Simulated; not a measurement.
We consider fluorite NiSi2, described by PBE (PAW).

Settings: plane-wave cutoff 520 eV, 12×12×12 k mesh, Fermi–Dirac smearing 0.1 eV, perturbation theory, force constants from a 4×4×4 q mesh, no spin polarisation, scalar-relativistic PAW data made under PBE.

Quasi-harmonic results against temperature at zero pressure (zero-point motion included, B isothermal):

```
T (K)   a (Å)  linear α (10⁻⁶/K)  B (GPa)  C_P (J/K per mol of atoms)  Grüneisen γ
-----  ------  -----------------  -------  --------------------------  -----------
200    5.4631               9.66    138.7                       18.96         1.75
400    5.4757              12.67    133.7                       24.05         1.79
500    5.4828              13.34    131.0                       25.00         1.80
600    5.4903              13.87    128.3                       25.67         1.80
700    5.4980              14.34    125.5                       26.22         1.81
900    5.5143              15.25    119.8                       27.15         1.83
1000   5.5229              15.72    116.9                       27.59         1.84
```

The crystal is taken as a harmonic solid at every temperature: melting, phase changes and anharmonicity beyond the change of volume are not seen, nor the electrons' share in a metal.
